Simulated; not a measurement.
# Thermal expansion of zinc blende ZnSe

Method: quasi-harmonic approximation, PBEsol functional, plane-wave PAW; phonon mesh 5×5×5, k mesh 10×10×10. Dynamical quadrupoles are not included in the interpolation of the phonons between the solved wave vectors.

```
T (K)  α_L (10⁻⁶/K)  C_P (J/mol/K)  bulk modulus B_T (GPa)      γ
-----  ------------  -------------  ----------------------  -----
50             -0.2           16.7                    64.1  -0.06
100             3.6           33.2                    63.7   0.56
150             5.8           41.0                    63.2   0.73
200             6.9           44.6                    62.6   0.79
250             7.6           46.5                    62.1   0.83
300             8.0           47.7                    61.5   0.84
350             8.3           48.4                    60.9   0.86
400             8.6           48.9                    60.3   0.87
450             8.8           49.3                    59.7   0.88
500             9.0           49.5                    59.1   0.88
550             9.1           49.8                    58.5   0.89
600             9.3           50.0                    57.9   0.90
650             9.5           50.2                    57.3   0.90
700             9.6           50.3                    56.7   0.91
750             9.8           50.5                    56.1   0.92
800            10.0           50.6                    55.5   0.92
850            10.1           50.8                    54.9   0.93
900            10.3           50.9                    54.3   0.93
950            10.5           51.0                    53.7   0.94
1000           10.6           51.2                    53.1   0.94
```

| Quantity | Result |
|---|---|
| conventional lattice constants at 300 K | a = 5.649 Å |
| entropy at 300 K | 73.2 J/(mol K) |
| adiabatic bulk modulus at 300 K | 61.8 GPa |
| bulk modulus without vibrations | 65.1 GPa |
| zero-point volume expansion | 0.41 % |

Computed at 300 K against measurement: Grüneisen parameter 0.84 computed, 0.75 measured (+12 %; Cormac Toher, Corey Oses, Jose J. Plata et al., Physical Review Materials (2017), arXiv:1611.05714); lattice constant a 5.649 computed, 5.668 measured Å (-0.3 %; Martin Albrecht, Beate Paulus, Hermann Stoll, Physical review. B, Condensed matter (1997), arXiv:cond-mat/9706128). The source of the Grüneisen parameter states no temperature.  

Values include zero-point motion; explicit anharmonicity at fixed volume is left out.

No phase change or melting is allowed for: the numbers belong to this structure as given.

The PAW data sets were generated under PBE and serve the other functionals too.
